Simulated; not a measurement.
zinc blende ZnS, (110) cell, strained to GaAs (held in plane at the lattice of GaAs) (the substrate's cell is 0.1 % off cubic on its mesh, so the two in-plane strains differ): strain +5.58 and +5.48 % in plane, -3.12 % along the normal after relaxing.

```xyz
4
Lattice="4.0642 0.0000 0.0000 0.0000 5.7418 0.0000 0.0000 0.0000 3.7290" Properties=species:S:1:pos:R:3 pbc="T T T"
Zn     0.0000     0.0279     0.0000
S      2.0321     1.4075     0.0000
Zn     2.0321     2.8988     1.8645
S      0.0000     4.2784     1.8645
```

Values marked by level come from PBE (plane waves to 420 eV, PAW); r2SCAN (plane waves to 500 eV, PAW); PBE with spin-orbit coupling (plane waves to 420 eV, PAW); HSE06 (plane waves to 420 eV, PAW); HSE06 with spin-orbit coupling (plane waves to 420 eV, PAW). Geometries and values that name no level are of the first. Values not marked SOC have no spin–orbit coupling; PBE gaps are too small against experiment. Its k-point mesh 8×6×8, Fermi–Dirac width 0.01 eV. HSE06 ran on meshes of its own (5×4×5, 4×3×5); its edges and gaps are taken over the mesh and over extra points off it, mostly where PBE has its edges.

All levels ran on one geometry.

| level | mesh | gap (eV) | valence edge over the mean potential (eV) | conduction edge (eV) |
|---|---|---|---|---|
| PBE | 8×6×8 | 1.35 | 1.78 | 3.13 |
| r2SCAN | 8×6×8 | 1.86 | 1.51 | 3.37 |
| HSE06 | 5×4×5 | (withheld) | (withheld) | (withheld) |
| PBE+SOC | 8×6×8 | 1.35 | 1.78 | 3.13 |
| HSE06+SOC | 4×3×5 | (withheld) | (withheld) | (withheld) |

Q: Complete the blanks.

A: 
- HSE06, gap (eV): 2.50
- HSE06, valence edge over the mean potential (eV): 1.09
- HSE06, conduction edge (eV): 3.58
- HSE06+SOC, gap (eV): 2.49
- HSE06+SOC, valence edge over the mean potential (eV): 1.09
- HSE06+SOC, conduction edge (eV): 3.59
